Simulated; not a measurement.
Defect migration in monolayer GaS: S vacancy, neutral cell. Calculation: PBE, PAW (plane waves to 420 eV).

Cell of 36 host sites held at the relaxed PBE lattice; the Γ point alone; Fermi-Dirac width 0.01 eV, spin-restricted; finite-size errors left in. Static, classical nuclei. The charge state is imposed; whether it is stable for some Fermi level was not computed. Forms of the defect that were not tried may lie lower.

Barriers: single points on a 2×2×1 k-point mesh through Γ at the bands' geometries (they differ from the bands' own by up to 0.27 eV, and are uncertain by about as much).

Relaxed starting cell (atoms counted from 1):

```xyz
35
Lattice="10.8884 0.0000 0.0000 -5.4442 9.4296 0.0000 0.0000 0.0000 20.0000" Properties=species:S:1:pos:R:3 pbc="T T T"
Ga     0.1465     2.0081    11.2141
Ga    -1.8272     5.2351    11.2664
Ga    -3.6333     8.5600    11.2154
Ga     3.4693     2.0047    11.2155
Ga     1.8100     5.2377    11.2485
Ga    -0.0049     8.3818    11.2485
Ga     7.2530     2.1037    11.2667
Ga     5.4457     5.2347    11.2671
Ga     3.6252     8.3821    11.2487
Ga     0.0283     2.0762     8.7292
Ga    -1.8267     5.2350     8.7977
Ga    -3.6342     8.4191     8.7307
Ga     3.5925     2.0765     8.7310
Ga     1.8102     5.2502     8.7845
Ga     0.0058     8.3755     8.7845
Ga     7.2533     2.1032     8.7980
Ga     5.4455     5.2346     8.7983
Ga     3.6149     8.3757     8.7847
S      0.0243     4.1230    12.2961
S     -1.8632     7.3935    12.2962
S      5.3654     1.0557    12.2960
S      3.5945     4.1216    12.2959
S      1.8105     7.3336    12.3407
S      9.1422     1.0564    12.2962
S      7.2537     4.1912    12.3644
S      5.4841     7.3944    12.2961
S      1.8102     1.0475     7.5757
S     -0.0057     4.2023     7.7148
S     -1.8096     7.3274     7.7140
S      5.4500     1.0422     7.7141
S      3.6254     4.2023     7.7142
S      1.8105     7.3338     7.6929
S      9.0583     1.0426     7.7151
S      7.2536     4.1909     7.7092
S      5.4298     7.3274     7.7144
```

End state 1 differs by these moves (Å; atoms that move under 0.08 Å are left out):

| atom | element | Δx | Δy | Δz |
|---|---|---|---|---|
| 1 | Ga | -0.31 | 0.00 | 0.00 |
| 3 | Ga | -0.01 | -0.18 | 0.03 |
| 4 | Ga | 0.15 | 0.10 | 0.05 |
| 7 | Ga | 0.15 | -0.10 | -0.05 |
| 9 | Ga | -0.01 | 0.18 | -0.03 |
| 20 | S | 0.04 | -0.06 | 0.04 |
| 21 | S | 0.14 | 0.00 | 0.00 |
| 22 | S | 0.02 | 0.07 | 0.07 |
| 23 | S | 0.04 | 0.06 | -0.04 |
| 24 | S | 3.48 | 0.00 | 0.00 |
| 25 | S | 0.02 | -0.07 | -0.07 |
| 26 | S | -0.10 | 0.00 | 0.00 |
| 27 | S | 0.00 | 0.00 | 0.14 |
| 33 | S | 0.00 | 0.00 | -0.14 |

Problem. Predict the forward and backward barriers to end state 1 from PBE, PAW.

Solution. forward 1.79 eV, backward 1.79 eV; at the saddle point atom 24 has neighbours Ga at 2.23, Ga at 2.50, Ga at 2.52 Å. The saddle point's order was not checked, and it lies on a symmetry element of the cell, where a band can be held.
